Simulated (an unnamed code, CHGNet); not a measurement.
# Hg (R-3m, No. 166, 1 atoms in the cell): volume per atom by level of theory

No measured value is used here.

Problem. Put these levels in order of the volume per atom that they give for Hg (R-3m, No. 166, 1 atoms in the cell), smallest first: CHGNet-r²SCAN, LDA (unnamed code), PBE (unnamed code).

Solution. LDA (22.69 Å³/atom), CHGNet-r²SCAN (27.49 Å³/atom), PBE (29.62 Å³/atom)

Density-functional levels without +SOC have no spin–orbit coupling. LDA, PBE, CHGNet-r²SCAN: the relaxation could not lower the start's symmetry, so the cell can be a saddle point above a distorted one. The unnamed code's density-functional and Hartree–Fock values are scalar-relativistic unless marked +SOC, with PAW data made under PBE.

Machine-learned potentials (CHGNet-r²SCAN) are trained on DFT data: a solid inside that data is no test of them.
